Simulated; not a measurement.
# HgS: energy against strain

HgS (zinc blende, F-43m, 26.886 Å³/atom at rest) under an equal strain ε in the (001) plane with the normal axis free, as in a coherent film. PBE in a plane-wave DFT program (PAW, default set), 420 eV, 10×10×10 Γ-centred mesh, Fermi-Dirac smearing 0.05 eV; ions are relaxed within the symmetry of each cell.

Here s stands for strain and y for E less E0.

| strain (%) | E less E0 (meV/atom) |
|---|---|
| -1.50 | 1.56 |
| -1.00 | 0.69 |
| -0.50 | 0.17 |
| 0.00 | 0.00 |
| 0.50 | 0.17 |
| 1.00 | 0.67 |
| 1.50 | 1.49 |
| 3.00 | ? |

The 7 complete rows are fitted with a parabola, y against s. Least squares gives y = 0.001 - 0.0179·s + 0.6776·s². Residuals (row less fit): 0.008, -0.007, -0.009, -0.001, 0.009, 0.009, -0.009; standard error 0.010 (degrees of freedom: 4). Twice the quadratic coefficient over the volume, 2 × 0.6776 meV × 10⁴ × 0.1602 / 26.886 Å³, is twice the biaxial elastic modulus of this plane = 81 ± 0.5 GPa.

**Question.** Estimate the missing y (s = 3.00); what did the run itself give?

**Answer.** y = 0.001 - 0.0179 × 3.0 + 0.6776 × 3.0² = 6.046 meV/atom. The calculation gives 5.84 meV/atom, 0.206 meV/atom below the prediction (3.5 % of the range of y in the table). The row lies outside the fitted rows, so this is an extrapolation. From the scatter of the fitted rows alone, a prediction at this place has a standard error of 0.039 meV/atom, so the miss is 5.3 times that.

One order more, fitted to all 13 runs of the series, follows each within 0.01, so the miss is the next term of a smooth law. This level leaves no gap over 0.05 eV at strain -1.50, -1.00, -0.50, 0.00, 0.50, 1.00, 1.50, 3.00, where the mesh may be coarse. HgS is here metacinnabar; cinnabar is the stable form. Rows are the converged runs of the series near zero and its far end; series whose fitted rows scatter by over a few per cent of the range, as at a crossing or softening among them, aren't shown in this form. Most that stay on the fit to the last digits aren't either.
